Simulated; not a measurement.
Start of a relaxation of (AlN)7/(ZnO)7 wurtzite (11-20) superlattice on AlN:

```yaml
crystal:
  lattice:
    - [5.42176, 0.00000, 0.00000]
    - [0.00000, 5.01815, 0.00000]
    - [0.00000, 0.00000, 22.88778]
  atoms:
    - { symbol: Al, position: [0.00000, 0.00000, 0.00000] }
    - { symbol: N, position: [0.00000, 0.37600, 0.00000] }
    - { symbol: Al, position: [0.66667, 0.50000, 0.00000] }
    - { symbol: N, position: [0.66667, 0.87600, 0.00000] }
    - { symbol: Al, position: [0.50000, 0.00000, 0.06838] }
    - { symbol: N, position: [0.50000, 0.37600, 0.06838] }
    - { symbol: Al, position: [0.16667, 0.50000, 0.06838] }
    - { symbol: N, position: [0.16667, 0.87600, 0.06838] }
    - { symbol: Al, position: [0.00000, 0.00000, 0.13676] }
    - { symbol: N, position: [0.00000, 0.37600, 0.13676] }
    - { symbol: Al, position: [0.66667, 0.50000, 0.13676] }
    - { symbol: N, position: [0.66667, 0.87600, 0.13676] }
    - { symbol: Al, position: [0.50000, 0.00000, 0.20515] }
    - { symbol: N, position: [0.50000, 0.37600, 0.20515] }
    - { symbol: Al, position: [0.16667, 0.50000, 0.20515] }
    - { symbol: N, position: [0.16667, 0.87600, 0.20515] }
    - { symbol: Al, position: [0.00000, 0.00000, 0.27353] }
    - { symbol: N, position: [0.00000, 0.37600, 0.27353] }
    - { symbol: Al, position: [0.66667, 0.50000, 0.27353] }
    - { symbol: N, position: [0.66667, 0.87600, 0.27353] }
    - { symbol: Al, position: [0.50000, 0.00000, 0.34191] }
    - { symbol: N, position: [0.50000, 0.37600, 0.34191] }
    - { symbol: Al, position: [0.16667, 0.50000, 0.34191] }
    - { symbol: N, position: [0.16667, 0.87600, 0.34191] }
    - { symbol: Al, position: [0.00000, 0.00000, 0.41029] }
    - { symbol: N, position: [0.00000, 0.37600, 0.41029] }
    - { symbol: Al, position: [0.66667, 0.50000, 0.41029] }
    - { symbol: N, position: [0.66667, 0.87600, 0.41029] }
    - { symbol: Zn, position: [0.50000, 0.00000, 0.48172] }
    - { symbol: O, position: [0.50000, 0.37600, 0.48172] }
    - { symbol: Zn, position: [0.16667, 0.50000, 0.48172] }
    - { symbol: O, position: [0.16667, 0.87600, 0.48172] }
    - { symbol: Zn, position: [0.00000, 0.00000, 0.55620] }
    - { symbol: O, position: [0.00000, 0.37600, 0.55620] }
    - { symbol: Zn, position: [0.66667, 0.50000, 0.55620] }
    - { symbol: O, position: [0.66667, 0.87600, 0.55620] }
    - { symbol: Zn, position: [0.50000, 0.00000, 0.63067] }
    - { symbol: O, position: [0.50000, 0.37600, 0.63067] }
    - { symbol: Zn, position: [0.16667, 0.50000, 0.63067] }
    - { symbol: O, position: [0.16667, 0.87600, 0.63067] }
    - { symbol: Zn, position: [0.00000, 0.00000, 0.70515] }
    - { symbol: O, position: [0.00000, 0.37600, 0.70515] }
    - { symbol: Zn, position: [0.66667, 0.50000, 0.70515] }
    - { symbol: O, position: [0.66667, 0.87600, 0.70515] }
    - { symbol: Zn, position: [0.50000, 0.00000, 0.77962] }
    - { symbol: O, position: [0.50000, 0.37600, 0.77962] }
    - { symbol: Zn, position: [0.16667, 0.50000, 0.77962] }
    - { symbol: O, position: [0.16667, 0.87600, 0.77962] }
    - { symbol: Zn, position: [0.00000, 0.00000, 0.85410] }
    - { symbol: O, position: [0.00000, 0.37600, 0.85410] }
    - { symbol: Zn, position: [0.66667, 0.50000, 0.85410] }
    - { symbol: O, position: [0.66667, 0.87600, 0.85410] }
    - { symbol: Zn, position: [0.50000, 0.00000, 0.92857] }
    - { symbol: O, position: [0.50000, 0.37600, 0.92857] }
    - { symbol: Zn, position: [0.16667, 0.50000, 0.92857] }
    - { symbol: O, position: [0.16667, 0.87600, 0.92857] }
```

Level of theory: PBE (plane waves to 420 eV, PAW). Scalar-relativistic, without spin–orbit coupling. Its k-point mesh 5×5×1, Fermi–Dirac width 0.01 eV.

Held fixed: cell quantities a, b, angles; free forces relaxed under 0.02 eV/Å.

### Question
What does it relax into, and how much energy is released?

### Answer
The energy falls by 1.840 eV, and the end has space group Pmc2_1, which the start had and the run cannot lower.

```yaml
crystal:
  lattice:
    - [5.42176, 0.00000, 0.00000]
    - [0.00000, 5.01815, 0.00000]
    - [0.00000, 0.00000, 22.99619]
  atoms:
    - { symbol: Al, position: [0.99740, 0.99232, 0.00189] }
    - { symbol: N, position: [0.99260, 0.36480, 0.00353] }
    - { symbol: Al, position: [0.66926, 0.49232, 0.00189] }
    - { symbol: N, position: [0.67407, 0.86480, 0.00353] }
    - { symbol: Al, position: [0.50091, 0.98761, 0.06921] }
    - { symbol: N, position: [0.49786, 0.36829, 0.06858] }
    - { symbol: Al, position: [0.16576, 0.48761, 0.06921] }
    - { symbol: N, position: [0.16881, 0.86829, 0.06858] }
    - { symbol: Al, position: [0.00046, 0.98714, 0.13698] }
    - { symbol: N, position: [0.99952, 0.36866, 0.13729] }
    - { symbol: Al, position: [0.66621, 0.48714, 0.13698] }
    - { symbol: N, position: [0.66714, 0.86866, 0.13729] }
    - { symbol: Al, position: [0.50041, 0.98707, 0.20515] }
    - { symbol: N, position: [0.49957, 0.36862, 0.20515] }
    - { symbol: Al, position: [0.16626, 0.48707, 0.20515] }
    - { symbol: N, position: [0.16709, 0.86862, 0.20515] }
    - { symbol: Al, position: [0.00046, 0.98714, 0.27331] }
    - { symbol: N, position: [0.99952, 0.36866, 0.27300] }
    - { symbol: Al, position: [0.66621, 0.48714, 0.27331] }
    - { symbol: N, position: [0.66714, 0.86866, 0.27300] }
    - { symbol: Al, position: [0.50091, 0.98761, 0.34109] }
    - { symbol: N, position: [0.49786, 0.36829, 0.34171] }
    - { symbol: Al, position: [0.16576, 0.48761, 0.34109] }
    - { symbol: N, position: [0.16881, 0.86829, 0.34171] }
    - { symbol: Al, position: [0.99740, 0.99232, 0.40840] }
    - { symbol: N, position: [0.99260, 0.36480, 0.40676] }
    - { symbol: Al, position: [0.66926, 0.49232, 0.40840] }
    - { symbol: N, position: [0.67407, 0.86480, 0.40676] }
    - { symbol: Zn, position: [0.51086, 0.98999, 0.47739] }
    - { symbol: O, position: [0.51982, 0.39764, 0.47723] }
    - { symbol: Zn, position: [0.15580, 0.48999, 0.47739] }
    - { symbol: O, position: [0.14685, 0.89764, 0.47723] }
    - { symbol: Zn, position: [0.00279, 0.00084, 0.55422] }
    - { symbol: O, position: [0.01742, 0.39759, 0.55482] }
    - { symbol: Zn, position: [0.66388, 0.50084, 0.55422] }
    - { symbol: O, position: [0.64924, 0.89759, 0.55482] }
    - { symbol: Zn, position: [0.50371, 0.00169, 0.62997] }
    - { symbol: O, position: [0.51571, 0.39804, 0.62955] }
    - { symbol: Zn, position: [0.16296, 0.50169, 0.62997] }
    - { symbol: O, position: [0.15096, 0.89804, 0.62955] }
    - { symbol: Zn, position: [0.00428, 0.00146, 0.70515] }
    - { symbol: O, position: [0.01498, 0.39765, 0.70515] }
    - { symbol: Zn, position: [0.66238, 0.50146, 0.70515] }
    - { symbol: O, position: [0.65168, 0.89765, 0.70515] }
    - { symbol: Zn, position: [0.50371, 0.00169, 0.78032] }
    - { symbol: O, position: [0.51571, 0.39804, 0.78075] }
    - { symbol: Zn, position: [0.16296, 0.50169, 0.78032] }
    - { symbol: O, position: [0.15096, 0.89804, 0.78075] }
    - { symbol: Zn, position: [0.00279, 0.00084, 0.85607] }
    - { symbol: O, position: [0.01742, 0.39759, 0.85548] }
    - { symbol: Zn, position: [0.66388, 0.50084, 0.85607] }
    - { symbol: O, position: [0.64924, 0.89759, 0.85548] }
    - { symbol: Zn, position: [0.51086, 0.98999, 0.93290] }
    - { symbol: O, position: [0.51982, 0.39764, 0.93306] }
    - { symbol: Zn, position: [0.15580, 0.48999, 0.93290] }
    - { symbol: O, position: [0.14685, 0.89764, 0.93306] }
```
